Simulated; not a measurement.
# Point defects in Ta

Base system: an 8-atom supercell of Ta in the bcc (W type) structure (space group Im-3m, No. 229; a = 3.320 Å) at its relaxed geometry.

One neutral defect a cell, atoms relaxed at fixed cell. Both interstitials moved from their starting points to the tetrahedral site. Displacements are taken after removing a rigid drift of the whole lattice; for the interstitials, the way this is done can change them by a few hundredths of an ångström, so they are rough.

Level of theory: PBE (PAW; 420 eV plane waves; no SOC).

| variant | pressure | largest displacement of a host atom from its site in the perfect cell |
|---|---|---|
| perfect supercell | -0.1 GPa | – |
| Ta vacancy, symmetric start | -7.5 GPa | 0.00 Å |
| H interstitial (started 1.75 Å from the nearest host atom) | 3.8 GPa | 0.06 Å |
| Li interstitial (started 1.75 Å from the nearest host atom) | … | … |
| Mn on a Ta site, symmetric start | -9.2 GPa | 0.00 Å |
| Zr on a Ta site | 4.6 GPa | 0.00 Å |

Problem. Some entries are withheld; estimate them.

Solution. 
- Li interstitial (started 1.75 Å from the nearest host atom), pressure: 17.2 GPa
- Li interstitial (started 1.75 Å from the nearest host atom), largest displacement of a host atom from its site in the perfect cell: 0.23 Å

The magnetic state is the one reached from the starting moments; the real material's order can differ, and small cells can't hold many antiferromagnetic ones. In so small a cell the defect repeats every few ångströms: this is an ordered compound, not a dilute defect. Around a vacancy or substituted site, every host atom here lies midway between two images of the defect, so symmetry holds it in place: the 0.00 Å entries don't show that the neighbours of a dilute defect stay put. Defects with a symmetric start kept the site's symmetry and may sit on a saddle; the others started slightly shaken. Spin-polarised in the final run: Mn on a Ta site; the other runs are not. An odd electron count without spin: Ta7 (the vacancy), Ta8H, LiTa8 and ZrTa7.
